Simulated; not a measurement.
## NH3 on the (0001) surface of 4H silicon carbide (H on every top atom; a constructed slab, bottom: 1 H on 1 bottom sites), one in a cell of 33 Å², started at the site 'top H'

Host crystal: 4H silicon carbide, with a band gap (PBE, scalar-relativistic without spin-orbit coupling).

Computed with PBE with D3(BJ) dispersion (plane waves to 420 eV, PAW).

Slab: 44 atoms, 10.8 Å thick at the start with caps and adatoms under the adsorbate (thin: gaps and levels are the slab's own); k 4x4x1, smearing 0.01 eV, dipole-corrected; 20 atoms held, the rest relaxed; symmetry of the start imposed; no spin, no spin-orbit, no U. At the end no host atom lies within bonding distance. In D3-corrected PBE this state lies 0.09 eV over the lowest of the starts that converged ('bridge H-H (span 3.1 Å)').

```json
{
  "adsorption energy against NH3(g)": "-0.047 eV",
  "change_of_the_step_from_the_bottom_to_the_top_vacuum_level_against_the_clean_slab": "-1.51 eV",
  "energy_released_by_relaxation": "0.26 eV",
  "height of the binding atom over the mean of the host atoms within 0.3 Å of the top one": "2.734 Å",
  "nearest_host_atoms_of_the_binding_atom": "H at 2.73 Å, H at 4.13 Å, H at 4.13 Å",
  "largest_move_of_a_host_atom": "0.04 Å",
  "cost": "around 4 core-minutes (rough)"
}
```

A negative adsorption energy means that the adsorbate is more stable on the surface than in its reference.
